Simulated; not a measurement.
# Al: pressure series

Consider Al in the fcc (Cu type) structure (space group Fm-3m, No. 225; a = 4.0143 Å).

Cell and atoms are relaxed at each pressure.

Levels (PAW): PBEsol (420 eV, no SOC); r2SCAN (500 eV, without spin-orbit coupling); PBEsol+SOC (420 eV, with spin-orbit coupling).

Pressures by level, all at the geometries relaxed with PBEsol:

```
case           PBEsol    r2SCAN  PBEsol+SOC
-----------  --------  --------  ----------
base          0.0 GPa  -1.5 GPa     0.0 GPa
P = −2 GPa   -2.0 GPa  -3.6 GPa    -2.0 GPa
P = −1 GPa   -1.0 GPa       ___    -1.0 GPa
P = 1.8 GPa   1.8 GPa       ___     1.8 GPa
P = 4.2 GPa   4.2 GPa   3.0 GPa     4.2 GPa
P = 9 GPa     9.0 GPa       ___     9.0 GPa
P = 30 GPa   30.0 GPa  29.9 GPa    30.0 GPa
P = 60 GPa   60.0 GPa  60.8 GPa    60.0 GPa
```

Task: Complete the table.

Result: 
- P = −1 GPa, r2SCAN: -2.5 GPa
- P = 1.8 GPa, r2SCAN: 0.4 GPa
- P = 9 GPa, r2SCAN: 8.0 GPa

Higher levels are single points at the geometry relaxed with the first level. The spin-orbit shifts are approximate. No symmetry-breaking start was tried, so stability is untested.
